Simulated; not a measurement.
## GaCuSe2, response to strain

Base system: GaCuSe$_{2}$ in the chalcopyrite structure (space group I-42d, No. 122; a = 5.5700 Å, c = 11.0748 Å). Axes: x, y, z lie along a, b, c of the conventional cell.

Strains are applied to the cell and any free atomic positions relax.

Method: PBEsol, spin-orbit coupling left out.

Notes on the quantities. pressure: mean of the normal stresses, compression positive; energy relative to the base: free energy F.

```csv
variant,band gap,pressure,energy relative to the base,width of the top valence band,volume per atom
base,0.12 eV,0.00 GPa,0 meV/atom,1.02 eV,21.47 Å³
uniaxial strain ε_zz = −3.00 %,0.22 eV,2.29 GPa,+6.0 meV/atom,1.15 eV,20.83 Å³
uniaxial strain ε_zz = −2.25 %,0.20 eV,1.68 GPa,+3.3 meV/atom,1.12 eV,20.99 Å³
uniaxial strain ε_zz = −1.50 %,0.17 eV,1.10 GPa,+1.5 meV/atom,1.09 eV,21.15 Å³
uniaxial strain ε_zz = −0.75 %,0.15 eV,0.54 GPa,+0.4 meV/atom,1.06 eV,21.31 Å³
```

Whether these cells are dynamically stable was not tested. The final runs are not spin-polarised. A zero or small gap of GaCuSe2 can be the functional's error rather than a property of the material.
